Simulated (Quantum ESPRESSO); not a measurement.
Quantum ESPRESSO 7.5, DFT, PBE, plane waves, PseudoDojo 0.5 standard norm-conserving PBE (local tails restored to the Coulomb form): unreconstructed Si(100) slab of 13 layers, 1x1, atoms displaced (Si13), unrelaxed, 13 atoms. Basis and mesh were picked for this test and aren't claimed converged.

```json
{
 "cell": "3.84, 3.84, 25.29 Å; 90, 90, 90°",
 "distance_to_the_nearest_atom": "2.08 to 2.30 Å",
 "task": "scf",
 "k mesh": "5×5×1",
 "ecutwfc": "36 Ry",
 "ecutrho": "144 Ry",
 "occupations": "smearing",
 "smearing": "mv",
 "degauss": "0.02 Ry",
 "conv_thr": "1.3e-08 Ry",
 "tprnfor": "true",
 "tstress": "false",
 "k-point pools (-nk)": "8",
 "diagonalization": "david (default)",
 "k-points computed": "13",
 "bands": "31",
 "electrons": "52",
 "G-vectors of the density": "73351",
 "FFT grid": "27×27×192"
}
```

Settings of this run: mixing_mode = TF, mixing_beta = 0.1, mixing_ndim = 8; 8 ranks.

```
SCF iteration  band solver's avg # of iterations (first pass)  estimated scf accuracy (Ry)
-------------  ----------------------------------------------  ---------------------------
1                                                         3.0                   0.41156720
2                                                         1.1                   0.36585979
3                                                         2.0                   0.03799582
4                                                         8.2                   0.01205719
5                                                         4.6                   0.00956530
6                                                         2.0                   0.00666570
7                                                         2.2                   0.00660669
8                                                         1.0                   0.00608426
9                                                         1.0                   0.00538866
10                                                        2.0                   0.00283811
11                                                        5.6                   0.00305893
12                                                        1.0                   0.00193937
13                                                        3.1                   0.00116414
14                                                        2.4                   0.00112607
…                                                           …                            …
20                                                        2.2                   0.00012644
21                                                        1.4                   0.00009865
22                                                        2.0                   0.00004828
23                                                        2.0                   0.00003201
24                                                        2.0                   0.00002481
25                                                        2.2                   0.00005044
26                                                        1.0                   0.00005128
27                                                        2.4                   0.00003052
…                                                           …                            …
32                                                        2.0                   0.00000035
33                                                        1.3                   0.00000026
34                                                        2.0                   0.00000024
35                                                        2.5                   0.00000012
36                                                        2.8                   0.00000005
37                                                        1.4                   0.00000002
38                                                        2.5                   0.00000001
39                                                        2.3                      6.0E-09
```

It converged after 39 SCF iterations.

Problem. The cycle is slow. Which setting should be changed?

Solution. Several could match; the one computed here: mixing_beta = 0.7 (17 SCF iterations) or mixing_beta = 1 (17 SCF iterations), all else kept. The other changes of this size gave: mixing_beta = 0.4 (21); mixing_mode = plain (24); mixing_beta = 0.2 (28); mixing_mode = local-TF (29). With more settings changed, the fewest of all runs of this system: mixing_mode = local-TF, mixing_beta = 0.7 (13). The first change moves the result by: energy under 0.001 meV/atom, forces (largest component) 0.17 meV/Å. Counts are of single runs.
